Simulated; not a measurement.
Fe₂Ge (P6₃/mmc, No. 194, 6 atoms in the cell; start mp-20432)

Level of theory: PBEsol (plane waves, PAW).

Numerical settings: plane-wave cutoff 500 eV, 12×12×8 k mesh (along the axes of the cell as run), Fermi–Dirac smearing 0.05 eV, spin-polarised start, scalar-relativistic PAW data made under PBE.

Cell (relaxed at this level):

Fe$_{2}$Ge has the hexagonal space group P6₃/mmc (No. 194), Pearson symbol hP6. Lattice parameters: a = b = 4.0551 Å, c = 4.9091 Å, α = β = 90.00°, γ = 120.00°. Fe1 on 2a is surrounded by 2 Fe at 2.455 Å and 6 Fe at 2.643 Å and 6 Ge at 2.643 Å. Fe2 on 2c is coordinated by 5 Ge at 2.341–2.455 Å and 6 Fe at 2.643 Å. Ge on 2d is surrounded by 5 Fe at 2.341–2.455 Å and 6 Fe at 2.643 Å. (Neighbours: up to the widest gap in distance over summed covalent radii, below 1.35, at either atom; cation-cation and far metal-metal contacts left out.)

| Item | Result |
|---|---|
| band gap | zero (no gap) |

Note: the magnetic order (ferromagnetic, 6.9 μB per cell) was assumed, not searched for or taken from measurement; the relaxation could not lower the start's symmetry, so the cell can be a saddle point above a distorted one.

Spin–orbit coupling is not included.

A start named mp-… is a Materials Project structure, which need not be a measured phase.

The program is an electronic-structure code.
